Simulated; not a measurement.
Start from AlRu in the CsCl type structure (space group Pm-3m, No. 221; a = 2.983 Å; relaxed with 0.1 eV smearing). Axes: x, y, z lie along the cube axes.

Structures relaxed with r2SCAN, no SOC.

Base:

Simulated powder pattern, Cu Kα1, λ = 1.54056 Å (kinematic, ideal powder, no thermal factors, no anomalous dispersion; the 14 strongest lines at most, above 2 %, up to 2θ = 90°):

```tsv
2θ (°)	I/Imax (%)	hkl
29.93	47	(100)
42.84	100	(110)
53.13	12	(111)
62.18	16	(200)
70.53	15	(210)
78.47	32	(211)
```

One thing is altered: biaxial strain +1.67 %, plane normal [111], relaxed out of plane (Cartesian); in-plane vectors clamped, the third vector and the atoms free.

### Question
How do the reflections move or split?

### Answer

Simulated powder pattern, Cu Kα1, λ = 1.54056 Å (kinematic, ideal powder, no thermal factors, no anomalous dispersion; the 14 strongest lines at most, above 2 %, up to 2θ = 90°):

```tsv
2θ (°)	I/Imax (%)	hkl
29.70	91	(100)
42.10	100	(1 0 -1)
42.89	95	(110)
52.36	18	(1 1 -1)
53.70	5.4	(111)
61.66	31	(200)
69.35	15	(2 0 -1)
70.49	14	(210)
76.94	16	(1 1 -2)
77.49	31	(2 1 -1)
79.13	15	(211)
```

The indices refer to the base's conventional cell; one index is shown for lines that coincide. The space group is now R-3m (No. 166).

Whether these cells are dynamically stable was not tested. The final runs are not spin-polarised.
